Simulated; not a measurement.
**(AlN)11/(TiN)5 rock salt (110) superlattice on AlN (AlN held in this type, which need not be the stable form)**

A (110) superlattice of 11 layers of AlN and 5 of TiN (both in the rock salt type), in-plane lattice that of AlN; the cell holds Al11N16Ti5 (AlN held in this type, which need not be the stable form). TiN is a metal, and barriers are from its Fermi level to the edges of the other layer.

Computed with PBE (plane waves to 420 eV, PAW). Spin–orbit coupling is left out; the runs are not spin-polarised. Its k-point mesh 13×9×2, Fermi–Dirac width 0.05 eV.

The period is 23.60 Å. The in-plane lattice vector is 2.878 Å, the strain of bulk TiN held on this lattice, in plane and along the normal is -4.15 %, then +2.80 % and the hole barrier (PBE) is 1.60 eV. The electron barrier (PBE) is 2.84 eV.

```xyz
32
Lattice="2.8783 0.0000 0.0000 0.0000 4.0705 0.0000 0.0000 0.0000 23.6041" Properties=species:S:1:pos:R:3 pbc="T T T"
Al     0.0000     0.0000     0.0161
N      0.0000     2.0353     0.0398
Al     1.4392     2.0353     1.4440
N      1.4392     0.0000     1.4477
Al     0.0000     0.0000     2.8912
N      0.0000     2.0353     2.8918
Al     1.4392     2.0353     4.3277
N      1.4392     0.0000     4.3280
Al     0.0000     0.0000     5.7680
N      0.0000     2.0353     5.7682
Al     1.4392     2.0353     7.2069
N      1.4392     0.0000     7.2069
Al     0.0000     0.0000     8.6459
N      0.0000     2.0353     8.6457
Al     1.4392     2.0353    10.0862
N      1.4392     0.0000    10.0859
Al     0.0000     0.0000    11.5227
N      0.0000     2.0353    11.5221
Al     1.4392     2.0353    12.9699
N      1.4392     0.0000    12.9662
Al     0.0000     0.0000    14.3978
N      0.0000     2.0353    14.3741
Ti     1.4392     2.0353    15.9887
N      1.4392     0.0000    15.8313
Ti     0.0000     0.0000    17.4654
N      0.0000     2.0353    17.4862
Ti     1.4392     2.0353    19.0090
N      1.4392     0.0000    19.0090
Ti     0.0000     0.0000    20.5526
N      0.0000     2.0353    20.5318
Ti     1.4392     2.0353    22.0292
N      1.4392     0.0000    22.1866
```
